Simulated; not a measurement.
```xyz
18
Lattice="2.5610 0.0000 0.0000 -1.2805 2.2179 0.0000 0.0000 0.0000 18.8728" Properties=species:S:1:pos:R:3 pbc="T T T"
B      0.0000     0.0000    -0.0011
N      0.0000     0.0000     1.5812
B      0.0000     2.9572     2.1068
N      0.0000     2.9572     3.6758
B      0.0000     1.4786     4.1991
N      0.0000     1.4786     5.7691
B      0.0000     0.0000     6.2921
N      0.0000     0.0000     7.8621
B      0.0000     2.9572     8.3851
N      0.0000     2.9572     9.9552
B      0.0000     1.4786    10.4780
N      0.0000     1.4786    12.0477
B      0.0000     0.0000    12.5749
N      0.0000     0.0000    14.1572
B      0.0000     1.4786    14.6828
N      0.0000     1.4786    16.2519
B      0.0000     2.9572    16.7749
N      0.0000     2.9572    18.3445
```

Level of theory: PBE (plane waves to 420 eV, PAW). No spin–orbit coupling; PBE gaps are too small against experiment. Its k-point mesh 9×9×2, Fermi–Dirac width 0.01 eV.

### Question
Which polytype is this, and how does it compare with the cubic form?

### Answer
BN 9H (hccccchcc), stacking ACBACBABC, hexagonality 22 %, space group P3m1 (a stacking that need not occur in nature); +3.1 meV/atom against 3C, layer spacing over a = 0.8188 (ideal 0.8165).
